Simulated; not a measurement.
Checking a run of the unnamed code on SiNi2 (Pnma, 12 atoms in the cell). The aim is a self-consistent single point with DFT, PBEsol, plane waves, PAW files made with PBE.

Cell that was meant: a = 4.8499 Å, b = 3.6382 Å, c = 6.8900 Å, α = 90.00°, β = 90.00°, γ = 90.00°.

Part of the input:

Unnamed-code input:
```yaml
basis:
  ecutwfc: 420.0 eV
kpoints:
  mp_grid: { grid: [1, 1, 1] }
hamiltonian:
  xc: pbesol
  pseudopotentials: { paw: { folder: ./paw }, kind: paw }
```

The program printed (abridged):

```
WARN dft: RAYON_NUM_THREADS=1 ignored (pool sized by the plan → 1); use --threads N
Pseudopotentials: kind: paw
   [... lines left out ...]
PAW frozen core: Ni, regenerated for the run's functional, and the local potential with it
Initial density: superposition of atomic densities (chi_scale 0.1, normalization cell, long waves kept (reshape's long-wave potential 0.00 eV rms))
Initial wavefunctions: pseudopotential atomic-orbital guess
Eigensolver: davidson
Functional: x = pbesol(κ = 0.804, μ = 0.12345679012345678), c = pbesol(β = 0.046)
SCF iter   1: F=—  HF=-48931.871098 eV  |F-HF|=—  |Δ(HF+E_count)|=         —  Δρ=7.78e-2  dr2=6.36e0  ethr=3.10e-3  ⟨swp⟩=5.0  Hψ=355  notcnv=0  defer=1
all-band conjugate gradients solve this SCF's bands
preconditioner: auto → Resta (q_TF=auto, 2.856 Å⁻¹)
SCF iter   2: F=—  HF=-48930.614510 eV  |F-HF|=—  |Δ(HF+E_count)|=    1.26e0  S|Δr|=    0.00e0  Δρ=3.59e-2  dr2=1.71e0  ethr=3.10e-3  ⟨swp⟩=2.0  Hψ=117  notcnv=0  defer=10
   [... lines left out ...]
SCF iter   7: F=—  HF=-48929.941212 eV  |F-HF|=—  |Δ(HF+E_count)|=   1.88e-4  S|Δr|=    0.00e0  Δρ=1.93e-4  dr2=3.06e-5  ethr=6.14e-8  ⟨swp⟩=2.0  Hψ=164  notcnv=0  defer=8
SCF iter   8: F=—  HF=-48929.941169 eV  |F-HF|=—  |Δ(HF+E_count)|=   4.34e-5  S|Δr|=    0.00e0  Δρ=2.14e-5  dr2=2.73e-7  ethr=1.91e-8  ⟨swp⟩=2.0  Hψ=122  notcnv=0  defer=8
SCF iter   9: F=-48929.941169 eV  HF=-48929.941169 eV  |F-HF|=2.03e-8  |Δ(HF+E_count)|=   5.78e-8  S|Δr|=    0.00e0  Δρ=7.06e-6  dr2=3.82e-8  ethr=6.25e-11  ⟨swp⟩=11.0  Hψ=503  notcnv=0
SCF 1 converged in 9 iterations: F = -48929.941169 eV  dr2 = 3.82e-8
Stability not checked (fill_not_monotonic)
Free energy (F): -48929.941169 eV
Internal energy: -48929.941169 eV  (E = F + TS)
E sigma→0 (E₀):  -48929.941169 eV
Fermi energy:    19.039435 eV
--- Forces (eV/Å), atoms counted from 1 ---
  atom   1  Si    -0.66785767     0.00000000    -0.25864102
  atom   2  Si     0.66785767    -0.00000000     0.25864102
  atom   3  Si     0.66785767     0.00000000    -0.25864102
  atom   4  Si    -0.66785767     0.00000000     0.25864102
   [... lines left out ...]
  atom  12  Ni    -0.47661449    -0.00000000    -0.19627378
--- Stress (GPa, compression-positive) ---
       37.279037       0.000000       0.000000
        0.000000      -3.009974       0.000000
        0.000000       0.000000       3.255174
  P = ⅓ Tr σ = 12.5081 GPa (125.081 kbar)
  The stress holds the Pulay correction. Without it, at fixed plane waves, as pw.x and ABINIT print it: P = 12.3924 GPa
```

Can these results be used? Check the input.

The run is not sound. The fault is a single k-point for a small metallic cell. One k-point cannot sample the Fermi surface of a small cell. To fix it, use a converged k-point mesh. The run converged in 9 iterations without an error; against the sound input the free energy goes up by 263 meV/atom, the pressure goes from 12.05 to 12.51 GPa and the largest force goes from 0.113 to 1.332 eV/Å.

An input that runs soundly differs in these lines (not the only fix; some lines may just follow from the change or write a value another way):
```diff
-  mp_grid: { grid: [1, 1, 1] }
+  mp_grid: { grid: [6, 7, 4] }
```

With that input, the run converged in 9 iterations: free energy E − TS (on the zero of these files) -48933.0999 eV; Fermi level (on the code's own zero) 18.58 eV; pressure 12.05 GPa; largest force (vector length) 0.113 eV/Å (DFT, PBEsol, plane waves, PAW files made with PBE).

On the sound input: the starting cell comes from a database of computed structures (which also holds hypothetical and non-ambient phases and stackings), without a prior relaxation at this level. Its lattice was rescaled by a random factor within 2.5 % of one. Spin polarisation is off. With a pressure of about 12 GPa the cell is away from its equilibrium volume at this level. The unnamed code's pressure includes its estimate of the finite-basis (Pulay) stress.
